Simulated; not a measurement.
Output of an unnamed-code run (abridged):

```
WARN dft: RAYON_NUM_THREADS=1 ignored (pool sized by the plan → 1); use --threads N
Pseudopotentials: kind: paw
Pseudopotential: Mg, paw, valence charge 10
Pseudopotential: Rh, paw, valence charge 17
Pseudopotential: F, paw, valence charge 7
Crystal: 8 atoms, lattice volume = 95.595 Å³
Basis set: ecut = 420 eV, 1857 PW (Γ), exchange–correlation on 72×72×72 points (8 copies of the dense FFT grid, shifted against one another)
Bands: 43, of which v1, the nominal top of the filled ones, is band 35 counted from 1 (34 counted from 0)
Symmetry: 3 space group operations
Space group: R3 (ITA 146), of the structure as read, at distance tolerance 4.6e-5 Å
Magnetic group: BNS 146.10 (UNI 1240), of the structure as read, at distance tolerance 4.6e-5 Å
k-points: 23 of 125 (time reversal used)
PAW frozen core: Mg, regenerated for the run's functional, and the local potential with it
PAW frozen core: Rh, regenerated for the run's functional, and the local potential with it
PAW frozen core: F, regenerated for the run's functional, and the local potential with it
Initial density: superposition of atomic densities (chi_scale 0.1, normalization cell, long waves kept (reshape's long-wave potential 0.03 eV rms))
Starting moments: Σ|m| = 1 μB on 1 of 8 sites
Initial wavefunctions: pseudopotential atomic-orbital guess
Eigensolver: davidson
Functional: x = pbesol(κ = 0.804, μ = 0.12345679012345678), c = pbesol(β = 0.046)
SCF iter   1: F=—  HF=-13057.025858 eV  |F-HF|=—  |Δ(HF+E_count)|=         —  Δρ=7.30e-2 (↑6.09e-2 ↓7.30e-2)  dr2=9.46e0  dr2_m=2.35e-1  M=0.360 μB ∫|m|=0.373 μB  β_m=0.30  ethr=3.10e-3  ⟨swp⟩=6.0  Hψ=7700  notcnv=0  defer=19
Mixer restart at iter 1: flushing history
all-band conjugate gradients solve this SCF's bands
preconditioner: auto → Kerker (q_TF=auto, 2.584 Å⁻¹)
spin=Collinear: Kerker preconditioning applied to the charge; magnetization (m = ρ↑ − ρ↓) channel mixes plain (no charge-response kernel on spin).
SCF iter   2: F=—  HF=-13055.175434 eV  |F-HF|=—  |Δ(HF+E_count)|=    1.85e0  Δρ=3.94e-2 (↑3.94e-2 ↓3.81e-2)  dr2=2.66e0  dr2_m=5.66e-2  M=0.659 μB ∫|m|=0.669 μB  β_m=0.43  ethr=3.10e-3  ⟨swp⟩=2.9  Hψ=4162  notcnv=0  defer=60
SCF iter   3: F=—  HF=-13054.850377 eV  |F-HF|=—  |Δ(HF+E_count)|=   3.25e-1  Δρ=1.95e-2 (↑1.95e-2 ↓1.46e-2)  dr2=7.39e-1  dr2_m=2.05e-2  M=0.892 μB ∫|m|=0.905 μB  β_m=0.72  ethr=3.10e-3  ⟨swp⟩=2.8  Hψ=3939  notcnv=0  defer=63
SCF iter   4: F=—  HF=-13054.829170 eV  |F-HF|=—  |Δ(HF+E_count)|=   2.12e-2  Δρ=4.65e-3 (↑4.65e-3 ↓4.62e-3)  dr2=1.38e-1  dr2_m=5.41e-4  M=0.944 μB ∫|m|=0.965 μB  β_m=0.78  ethr=1.07e-3  ⟨swp⟩=3.6  Hψ=4148  notcnv=0  defer=63
SCF iter   5: F=—  HF=-13054.790827 eV  |F-HF|=—  |Δ(HF+E_count)|=   3.83e-2  Δρ=3.59e-3 (↑3.17e-3 ↓3.59e-3)  dr2=4.01e-2  dr2_m=4.36e-4  M=0.942 μB ∫|m|=0.965 μB  β_m=0.79  ethr=1.99e-4  ⟨swp⟩=2.3  Hψ=3369  notcnv=0  defer=63
SCF iter   6: F=—  HF=-13054.786990 eV  |F-HF|=—  |Δ(HF+E_count)|=   3.84e-3  Δρ=2.03e-3 (↑1.70e-3 ↓2.03e-3)  dr2=1.30e-2  dr2_m=2.50e-4  M=0.941 μB ∫|m|=0.964 μB  β_m=0.85  ethr=5.82e-5  ⟨swp⟩=2.7  Hψ=3476  notcnv=0  defer=58
SCF iter   7: F=—  HF=-13054.787865 eV  |F-HF|=—  |Δ(HF+E_count)|=   8.75e-4  Δρ=5.06e-4 (↑5.06e-4 ↓4.95e-4)  dr2=1.19e-3  dr2_m=4.92e-5  M=0.941 μB ∫|m|=0.964 μB  β_m=0.93  ethr=1.88e-5  ⟨swp⟩=2.1  Hψ=2849  notcnv=0  defer=58
SCF iter   8: F=—  HF=-13054.788185 eV  |F-HF|=—  |Δ(HF+E_count)|=   3.20e-4  Δρ=2.44e-4 (↑1.59e-4 ↓2.44e-4)  dr2=1.60e-4  dr2_m=5.01e-6  M=0.941 μB ∫|m|=0.963 μB  β_m=0.96  ethr=1.73e-6  ⟨swp⟩=2.0  Hψ=2957  notcnv=0  defer=58
SCF iter   9: F=—  HF=-13054.788293 eV  |F-HF|=—  |Δ(HF+E_count)|=   1.09e-4  Δρ=1.12e-4 (↑7.43e-5 ↓1.12e-4)  dr2=2.60e-5  dr2_m=2.33e-6  M=0.941 μB ∫|m|=0.963 μB  β_m=0.98  ethr=2.32e-7  ⟨swp⟩=2.0  Hψ=3568  notcnv=0  defer=58
SCF iter  10: F=—  HF=-13054.788336 eV  |F-HF|=—  |Δ(HF+E_count)|=   4.26e-5  Δρ=3.80e-5 (↑2.46e-5 ↓3.80e-5)  dr2=2.88e-6  dr2_m=1.31e-7  M=0.941 μB ∫|m|=0.963 μB  β_m=0.93  ethr=3.76e-8  ⟨swp⟩=2.0  Hψ=3542  notcnv=0  defer=58
SCF iter  11: F=—  HF=-13054.788338 eV  |F-HF|=—  |Δ(HF+E_count)|=   2.08e-6  Δρ=1.74e-5 (↑7.68e-6 ↓1.74e-5)  dr2=3.84e-7  dr2_m=4.69e-8  M=0.941 μB ∫|m|=0.963 μB  β_m=0.97  ethr=4.18e-9  ⟨swp⟩=2.0  Hψ=3537  notcnv=0  defer=58
SCF iter  12: F=—  HF=-13054.788339 eV  |F-HF|=—  |Δ(HF+E_count)|=   5.64e-7  Δρ=5.14e-6 (↑4.00e-6 ↓5.14e-6)  dr2=5.19e-8  dr2_m=1.73e-9  M=0.941 μB ∫|m|=0.963 μB  β_m=0.92  ethr=5.56e-10  ⟨swp⟩=2.0  Hψ=3208  notcnv=0  defer=58
SCF iter  13: F=—  HF=-13054.788339 eV  |F-HF|=—  |Δ(HF+E_count)|=   5.76e-9  Δρ=2.90e-6 (↑1.51e-6 ↓2.90e-6)  dr2=9.02e-9  dr2_m=9.34e-10  M=0.941 μB ∫|m|=0.963 μB  β_m=0.96  ethr=7.52e-11  ⟨swp⟩=9.5  Hψ=8034  notcnv=0
SCF iter  14: F=-13054.788339 eV  HF=-13054.788339 eV  |F-HF|=2.95e-9  |Δ(HF+E_count)|=   4.89e-9  Δρ=1.51e-6 (↑1.19e-6 ↓1.51e-6)  dr2=5.91e-9  dr2_m=7.19e-11  M=0.941 μB ∫|m|=0.963 μB  ethr=1.31e-11  ⟨swp⟩=3.0  Hψ=4947  notcnv=0
SCF 1 converged in 14 iterations: F = -13054.788339 eV  dr2 = 5.91e-9
SCF converged after 14 iterations
Magnetization: 0.9407 μB (34.9703 up, 34.0297 down)
Absolute magnetization: 0.9636 μB (∫|ρ↑−ρ↓|, with the PAW one-centre terms)
Spin contamination: 0.0011 ħ² per cell (⟨S²⟩ above its minimum at these occupations)
Per-site moments (μB) at R_I (Å): [(0.0003250066236501703, 0.8023471804226731), (0.4933876222765962, 0.787007841980931), (0.04502692655720096, 0.787007841980931), (0.04837281596834787, 0.787007841980931), (0.04502692655720094, 0.787007841980931), [...]
Free energy (F): -13054.788339 eV
Harris-Foulkes:  -13054.788339 eV  (|F-HF|=2.95e-9)
Internal energy: -13054.612665 eV  (E = F + TS)
E sigma→0 (E₀):  -13054.700502 eV
Entropy (-TS):   -0.175674 eV (-21.959 meV/atom)
Fermi energy:    4.411728 eV
--- Per-component energies (eV) ---
  E_band       = -945.337147
  E_kinetic    = 1878.960824
  E_local      = -7931.034740  (includes V_loc(G=0)·N_el)
  E_nonlocal   = 894.127446
  E_hartree    = 2909.764934
  E_xc         = -716.484952
  E_vxc        = -917.511082  (∫ρ·V_xc dr)
  E_paw        = -4964.925119  (= ΣΔE_a)
  E_vpaw       = -689.420519  (= ΣTr[D̂ρ^β])
  E_aug_tail   = 0.012102  (compensation charges beyond the density's cutoff)
  E_ewald      = -5125.622878
  E_core_change = 0.589718  (= ΣΔE_core)
  E_smearing   = -0.175674  (= −TS)
  E_closure    = -0.000000  (closes the sum)
  Σ components = -13054.788339   (vs F -13054.788339, Δ=0.00e0)
--- Forces (eV/Å), atoms counted from 1 ---
  atom   1  Mg    -0.00000000     0.00000000    -0.49298466
  atom   2  Rh     0.00000000    -0.00000000     0.27182536
  atom   3  F     -0.13418530     0.04576669     0.10275254
  atom   4  F     -0.01444949    -0.00825807    -0.02903322
  atom   5  F      0.02745753    -0.13909122     0.10275254
  atom   6  F      0.01437645    -0.00838459    -0.02903322
  atom   7  F      0.10672777     0.09332453     0.10275254
  atom   8  F      0.00007304     0.01664266    -0.02903322
  max |Σ_I F_I| component: 1.34e-6 eV/Å
--- Stress (GPa, compression-positive) ---
        2.197466       0.000000      -0.000000
       -0.000000       2.197466      -0.000000
       -0.000000      -0.000000       1.865192
  P = ⅓ Tr σ = 2.0867 GPa (20.867 kbar)
  The stress holds the Pulay correction. Without it, at fixed plane waves, as pw.x and ABINIT print it: P = 1.2527 GPa
--- Band table (eV; the first three rows and the last of 46) ---
  k-point 0 ↑: bands = ["-75.3929", "-68.1621", "-43.3784", "-43.2394", "-43.2394", "-35.1264", "-35.1264", "-35.1161", "-18.5982", "-17.9463", "-17.9463", "-17.7158", "-17.6375", "-17.6375", "-2.2411", "-2.2411", "-2.0709", "-1.3396", "-1.1547", [...]
  k-point 1 ↑: bands = ["-75.3929", "-68.1621", "-43.3784", "-43.2395", "-43.2394", "-35.1264", "-35.1264", "-35.1161", "-18.5161", "-17.9674", "-17.9521", "-17.7356", "-17.6803", "-17.6399", "-2.3187", "-2.2613", "-1.9602", "-1.3556", "-1.1942", [...]
  k-point 2 ↑: bands = ["-75.3929", "-68.1621", "-43.3784", "-43.2396", "-43.2395", "-35.1265", "-35.1264", "-35.1162", "-18.3188", "-18.0150", "-17.9726", "-17.8850", "-17.6776", "-17.6385", "-2.4436", "-2.3210", "-1.7692", "-1.3097", "-1.0774", [...]
  k-point 22 ↓: bands = ["-74.9077", "-68.1618", "-42.8418", "-42.7637", "-42.7637", "-35.1260", "-35.1260", "-35.1159", "-18.1770", "-18.0128", "-17.8720", "-17.7832", "-17.5980", "-17.5606", "-2.4960", "-2.3297", "-1.3726", "-0.9207", "-0.8015", [...]
```

The structure:

```xyz
8
Lattice="2.4770 1.4301 4.4978 -2.4770 1.4301 4.4978 0.0000 -2.8602 4.4978" Properties=species:S:1:pos:R:3 pbc="T T T"
Mg     0.0000     0.0000     6.7967
Rh     0.0000     0.0000     0.0000
F     -1.6081    -0.1485     7.8809
F      1.6081     0.1485     5.6126
F      0.9327    -1.3184     7.8809
F     -0.9327     1.3184     5.6126
F      0.6754     1.4669     7.8809
F     -0.6754    -1.4669     5.6126
```
Moments meant for the start (each program seeds them in its own way; μB, in the order of the atoms Mg Rh F F F F F F): 0.0 1.0 0.0 0.0 0.0 0.0 0.0 0.0.

Question: What input produced this log?

Answer: Other spellings and defaults could give the same log, and not every line can be read from it. The input that was run (DFT, PBEsol, plane waves, default PAW files made with PBE):

Unnamed-code input:
```yaml
crystal:
  lattice:
    - [2.476973, 1.430081, 4.497821]
    - [-2.476973, 1.430081, 4.497821]
    - [0.000000, -2.860162, 4.497821]
  atoms:
    - { symbol: Mg, position: [0.503705, 0.503705, 0.503705] }
    - { symbol: Rh, position: [0.000000, 0.000000, 0.000000], spin: 1.0 }
    - { symbol: F, position: [0.242140, 0.891347, 0.618670] }
    - { symbol: F, position: [0.757860, 0.108653, 0.381330] }
    - { symbol: F, position: [0.618670, 0.242140, 0.891347] }
    - { symbol: F, position: [0.381330, 0.757860, 0.108653] }
    - { symbol: F, position: [0.891347, 0.618670, 0.242140] }
    - { symbol: F, position: [0.108653, 0.381330, 0.757860] }
basis:
  ecutwfc: 420.0
kpoints:
  mp_grid: { grid: [5, 5, 5] }
hamiltonian:
  xc: pbesol
  pseudopotentials: { kind: paw }
magnetization:
  spin_polarized: true
scf:
  occupations: { method: fermi_dirac, width: 0.1 }
output:
  forces: true
  eigenvalues: true
  stress: true
```

The starting cell comes from a database of computed structures (which also holds hypothetical and non-ambient phases and stackings), without a prior relaxation at this level. Its lattice was rescaled by up to half a per cent. One atom was moved a little off its site on purpose. With one magnetic atom in the cell only a parallel order is possible. The unnamed code's pressure includes its estimate of the finite-basis (Pulay) stress. Without the estimate this run gives 1.25 GPa.

The unnamed code is a program for electronic structure.
